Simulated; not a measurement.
Phonon-limited resistivity of MoRu3 (P6_3/mmc) against temperature in μΩ·cm, the program with PBEsol, DFPT electron-phonon coupling, linearised Boltzmann equation, harmonic crystal at a fixed cell. x, y and z are the axes of this cell:
```
MoRu3
1.0
    5.43164     0.00000     0.00000
   -2.71582     4.70394     0.00000
    0.00000     0.00000     4.31211
Mo Ru
2 6
Direct
  0.66667   0.33333   0.25000
  0.33333   0.66667   0.75000
  0.83358   0.16642   0.75000
  0.16642   0.83358   0.25000
  0.66716   0.83358   0.25000
  0.33284   0.16642   0.75000
  0.83358   0.66716   0.75000
  0.16642   0.33284   0.25000
```

| T | ρ (x, y) | ρ (z) |
|---|---|---|
| 50 K | 0.56 | 0.27 |
| 77 K | 2.5 | 1.24 |
| 100 K | 4.8 | (withheld) |
| 150 K | 10.1 | (withheld) |
| 200 K | 15.3 | 7.5 |
| 250 K | 20 | 9.9 |
| 273 K | 22 | 11.0 |
| 300 K | 25 | 12.3 |
| 350 K | 30 | 14.6 |
| 400 K | 34 | 16.8 |
| 500 K | 43 | 21 |
| 600 K | 51 | 26 |
| 800 K | 67 | 35 |

Q: Fill in the missing entries.

A: 
- 100 K, ρ (z): 2.4
- 150 K, ρ (z): 5.0

A metal at this level (no band gap). Only scattering by harmonic phonons is included (no impurities, grain boundaries, electron-electron scattering or thermal expansion). Spin-orbit coupling is left out. Halving the electron mesh (20x20x20) moves the resistivity by up to 6 %. Smearing 0.20 eV; phonons on a 3x3x3 q mesh, which this run doesn't test and which matters most at low temperature.

Computed structure with no diffraction record at hand here (it may be known, metastable or hypothetical): MoRu3 (P6_3/mmc).
